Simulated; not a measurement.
The parent structure is Zr₂BSe (space group P6_3/mmc, No. 194; a = 3.534 Å, c = 12.578 Å; a layered MAX-type boride, its cell built by putting the elements on the sites of a known structure type and then relaxed). Axes: x lies along a and z along c of the hexagonal cell.

Computed with plane-wave PAW DFT at the PBEsol level (unnamed code 420 eV), scalar-relativistic without spin-orbit coupling.

For the base:

The pressure comes out as 0.0 GPa and the shortest interatomic distance comes out as 240.7 pm. The band gap is zero.

It is then changed as follows: biaxial strain −4.79 %, plane normal [001], relaxed out of plane (Cartesian); in-plane vectors clamped, the third vector and the atoms free.

Q: Estimate the effect on the pressure, shortest interatomic distance and band gap.

A: The pressure (mean of the normal stresses, compression positive) goes from zero to 9.8 GPa; the shortest interatomic distance falls by 5.6 pm to 235.1 pm; the band gap is still zero.

Whether these cells are dynamically stable was not tested. The final runs are not spin-polarised.
